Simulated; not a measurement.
Several settings converged on a (100) slab of LuF3 (cut from a parent of space group no. 164; 12 atoms in the cell)

```xyz
12
Lattice="3.8273 0.0000 0.0000 0.0000 4.2198 0.0000 0.0000 0.0000 22.8388" Properties=species:S:1:pos:R:3 pbc="T T T"
Lu     1.9137     2.1099     8.1048
F      0.0000     2.5740     9.2097
F      0.0000     1.6458     7.0000
F      1.9137     0.0000     8.1048
Lu     0.0000     2.1099    11.4194
F      1.9137     2.5740    12.5242
F      1.9137     1.6458    10.3145
F      0.0000     0.0000    11.4194
Lu     1.9137     2.1099    14.7340
F      0.0000     2.5740    15.8388
F      0.0000     1.6458    13.6291
F      1.9137     0.0000    14.7340
```

Base method: PBEsol, default PAW files made with PBE (plane waves).

Base settings: basis.ecutwfc = 420 eV; kpoints.mp_grid.grid = 4 3 1; hamiltonian.xc = pbesol; hamiltonian.pseudopotentials = {kind: paw} (the program's default PAW files); scf.occupations.method = fermi_dirac; scf.occupations.width = 0.05 eV.

The count of work is k-points × plane waves × bands × iterations; it is no time. Core times come from one kind of shared machine, to one figure; runs under 30 s give none.

**The vacuum**

The mesh stays at the base's, so the ladder's end is converged at best in this setting alone.

Only quantities that move along the ladder and can be compared are tabulated; the gap is left out on so coarse a mesh.

```csv
vacuum between outermost atoms (Å),free energy less the last step's (meV/atom),largest difference of a force vector from the last step's (eV/Å),count of work / last
3.0,2.50,0.051,0.38
4.0,0.21,0.007,0.41
5.0,-0.01,0.002,0.44
6.0,-0.07,0.000,0.48
7.0,-0.05,0.000,0.51
8.0,0.03,0.000,0.49
10.0,0.00,0.000,0.54
12.0,-0.02,0.000,0.54
14.0,-0.04,0.000,0.59
17.0,0.01,0.000,0.67
20.0,0.04,0.000,0.74
25.0,0.01,0.000,0.87
30.0,0.00,0.000,1.0
```

Smallest vacuum between outermost atoms (Å) that holds the forces within 0.02 eV/Å of the last step, with all finer ones: 4.0, at 0.41 of the last step's count of work; the step before is off by 0.051 eV/Å.

Smallest vacuum between outermost atoms (Å) that holds the free energy within 0.5 meV/atom of the last step, with all finer ones: 4.0, at 0.41 of the last step's count of work; the step before is off by 2.5 meV/atom.

**The k-point mesh**

Only quantities that move along the ladder and can be compared are tabulated.

```tsv
kpoints.mp_grid.grid	free energy less the last step's (meV/atom)	largest difference of a force vector from the last step's (eV/Å)	gap on the mesh (eV)	count of work / last	core time / last (rough)
2 2 1	27.11	0.075	6.379	0.056	–
3 3 1	1.44	0.002	6.360	0.056	–
4 3 1	1.36	0.001	6.357	0.083	–
4 4 1	0.12	0.000	6.357	0.12	–
5 4 1	0.15	0.000	6.363	0.12	–
6 5 1	0.02	0.000	6.360	0.17	–
6 6 1	0.00	0.000	6.360	0.22	–
7 7 1	-0.04	0.000	6.356	0.22	–
9 8 1	0.00	0.000	6.360	0.35	–
10 9 1	0.01	0.000	6.356	0.42	0.4
12 11 1	0.00	0.000	6.357	0.58	0.5
14 13 1	0.00	0.000	6.356	0.78	0.7
16 15 1	0.00	0.000	6.357	1.0	1
```

Coarsest kpoints.mp_grid.grid that holds the free energy within 0.5 meV/atom of the last step, with all finer ones: 4 4 1, at 0.12 of the last step's count of work; the step before is off by 1.4 meV/atom.

Coarsest kpoints.mp_grid.grid that holds the forces within 0.02 eV/Å of the last step, with all finer ones: 3 3 1, at 0.056 of the last step's count of work; the step before is off by 0.075 eV/Å.

**The plane-wave cutoff**

The mesh stays at the base's, so the ladder's end is converged at best in this setting alone.

Only quantities that move along the ladder and can be compared are tabulated; the gap is left out on so coarse a mesh.

| basis.ecutwfc | free energy less the last step's (meV/atom) | largest difference of a force vector from the last step's (eV/Å) | count of work / last |
|---|---|---|---|
| 210 eV | 7616.42 | 0.496 | 0.17 |
| 250 eV | 2367.77 | 0.126 | 0.18 |
| 295 eV | 592.83 | 0.056 | 0.23 |
| 355 eV | 80.19 | 0.023 | 0.28 |
| 420 eV | 5.55 | 0.002 | 0.36 |
| 505 eV | 1.36 | 0.001 | 0.46 |
| 630 eV | 0.72 | 0.000 | 0.73 |
| 840 eV | 0.00 | 0.000 | 1.0 |

Coarsest basis.ecutwfc that holds the forces within 0.005 eV/Å of the last step, with all finer ones: 420 eV, at 0.36 of the last step's count of work; the step before is off by 0.023 eV/Å.

Coarsest basis.ecutwfc that holds the free energy within 5 meV/atom of the last step, with all finer ones: 505 eV; the step before is off by 5.6 meV/atom.

On the base run: the starting cell comes from a database of computed structures (which also holds hypothetical and non-ambient phases and stackings), without a prior relaxation at this level. The slab is cut from that crystal, and its faces are unrelaxed. Its lattice was rescaled by up to half a per cent. Spin-orbit coupling is off. Spin polarisation is off, though cut faces can carry moments; a gap of a slab can lie between surface states.

Keys are those of the program.
